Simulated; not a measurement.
A set of cells, compared by their work function (top / bottom face where they differ).

Cell A: a slab of Al (fcc, Fm-3m) cut along (111), 7 atoms, hexagonal cell of 2.86 Å (7.1 Å²), symmetry P-3m1 within 0.02 Å, 14.0 Å thick under 16 Å of vacuum, in-plane vectors held at the crystal's; planes from bottom to top: Al × 7; all atoms within 0.5 Å of the crystal's sites, in a cell too small to show a reconstruction; spin state with PBE: run without spin, k-point mesh 18×18×1.
```xyz
7
Lattice="2.8575 0.0000 0.0000 1.4287 2.4747 0.0000 0.0000 0.0000 29.9988" Properties=species:S:1:pos:R:3 pbc="T T T"
Al     0.0000     0.0000     7.9988
Al     1.4287     0.8249    10.3492
Al     2.8575     1.6498    12.6629
Al     0.0000     0.0000    14.9994
Al     1.4287     0.8249    17.3359
Al     2.8575     1.6498    19.6497
Al     0.0000     0.0000    22.0000
```

Cell B: a slab of Pt (fcc, Fm-3m) cut along (111), 7 atoms, hexagonal cell of 2.81 Å (6.8 Å²), symmetry P-3m1 within 0.02 Å, 13.7 Å thick under 16 Å of vacuum, in-plane vectors held at the crystal's; planes from bottom to top: Pt × 7; all atoms within 0.5 Å of the crystal's sites, in a cell too small to show a reconstruction; spin state with PBE: run without spin, k-point mesh 19×19×1.
```yaml
crystal:
  lattice:
    - [2.80863, 0.00000, 0.00000]
    - [1.40432, 2.43235, 0.00000]
    - [0.00000, 0.00000, 29.75942]
  atoms:
    - { symbol: Pt, position: [0.00000, 0.00000, 0.26899] }
    - { symbol: Pt, position: [0.33333, 0.33333, 0.34656] }
    - { symbol: Pt, position: [0.66667, 0.66667, 0.42319] }
    - { symbol: Pt, position: [0.00000, 0.00000, 0.50000] }
    - { symbol: Pt, position: [0.33333, 0.33333, 0.57681] }
    - { symbol: Pt, position: [0.66667, 0.66667, 0.65344] }
    - { symbol: Pt, position: [0.00000, 0.00000, 0.73101] }
```

Plane-wave PAW calculations with the program, its default PAW set, cutoff 420 eV, 500 eV for r2SCAN. The structures are at rest with PBE, within the held lattices; other levels are single points on them. Neutral cells; Fermi-Dirac smearing of at most 0.10 eV in the solids, energies taken to zero width. The lattices are those relaxed with PBE, so at other levels the solids can be strained, which adds to the spread. Cells are local rest points, mostly with their start's symmetry. The runs are scalar-relativistic, without spin-orbit coupling. Values are for these cell sizes. A dispersion term ran beside these levels; it doesn't touch the electrons. Vacuum level less Fermi level; the slabs are metallic.

Task: What does PBE give for the work function (top / bottom face where they differ) of each cell (eV)?

Result: 
```tsv
cell	PBE
A	4.04
B	5.68
```

With PBE the top face's value of B exceeds that of A by 1.64 eV.

Task: And at the other levels?

Result: 
```
system  r2SCAN
------  ------
A         4.08
B         5.74
```

With r2SCAN the top face's value of B exceeds that of A by 1.66 eV.
